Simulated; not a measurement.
Input:

End structure of the (0001) surface of MgB2 in its 1x1 cell (cut with top plane Mg, bottom plane 2 B), outermost plane spacing 1.76 Å in the ideal cut:

```xyz
15
Lattice="3.0764 0.0000 0.0000 -1.5382 2.6642 0.0000 0.0000 0.0000 32.0000" Properties=species:S:1:pos:R:3 pbc="T T T"
B      0.0000     1.7762     8.0879
B      1.5382     0.8881     8.0879
Mg     0.0000     0.0000     9.8102
B      0.0000     1.7762    11.6018
B      1.5382     0.8881    11.6018
Mg     0.0000     0.0000    13.3689
B      0.0000     1.7762    15.1202
B      1.5382     0.8881    15.1202
Mg     0.0000     0.0000    16.8852
B      0.0000     1.7762    18.6505
B      1.5382     0.8881    18.6505
Mg     0.0000     0.0000    20.3981
B      0.0000     1.7762    22.1749
B      1.5382     0.8881    22.1749
Mg     0.0000     0.0000    23.8658
```

Set-up: 15 atoms, B10Mg5, 15.8 Å thick at the start; mesh 14x14x1; 0.1 eV smearing; dipole correction on; all atoms relaxed; symmetry of the start imposed; no spin, no spin-orbit, no U.

**Question.** What is the computed surface energy (mean of two unlike faces) (PBE)?

**Answer.** 1.95 J/m^2

**Question.** What is the computed work function of the top face (PBE)?

**Answer.** 4.18 eV
